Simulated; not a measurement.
Base system: GaAs in the wurtzite structure (space group P6_3mc, No. 186; a = 3.988 Å, c = 6.576 Å; a cell from a computed database, its experimental status unchecked).

Perturbation: N takes the place of As on all its sites, which gives wurtzite GaN; the structure is relaxed again. All values below are for this GaN.

Levels (PAW): PBEsol (420 eV, scalar-relativistic without spin-orbit coupling); PBEsol+SOC (420 eV, spin-orbit coupling included).

The geometry is relaxed with PBEsol.

| Quantity | Value |
|---|---|
| PBEsol valence-band top at Γ | 0.00, 0.00, -0.04 eV |
| PBEsol pressure | 0.00 GPa |
| PBEsol lowest conduction level above the VBM at special points | Γ 1.88 eV; A 4.21 eV; L 4.30 eV; M 4.94 eV |
| PBEsol electron mass | 0.16 mₑ along c, 0.17 mₑ across (at Γ) |

Question: Predict the valence-band top at Γ, pressure, lowest conduction level above the VBM at special points and electron mass from PBEsol+SOC.

Answer: The valence-band top at Γ (three highest Kramers pairs, from the VBM) changes from 0.00, 0.00, -0.04 eV to 0.00, -0.01, -0.05 eV; the pressure hardly moves (0.00 GPa against -0.02 GPa); the lowest conduction level above the VBM at special points becomes Γ 1.87 eV; A 4.20 eV; L 4.29 eV; M 4.94 eV (PBEsol: Γ 1.88 eV; A 4.21 eV; L 4.30 eV; M 4.94 eV); the electron mass is still 0.16 mₑ along c, 0.17 mₑ across (at Γ).

Single points use the geometry relaxed with PBEsol. Differences between runs with and without spin-orbit coupling are approximate. The levels and masses belong to the bands next to the band gap. Masses are band curvatures over ±0.01 Å⁻¹ around the edge. Whether these cells are dynamically stable was not tested. This is not the structure that GaAs has at room temperature and ambient pressure.
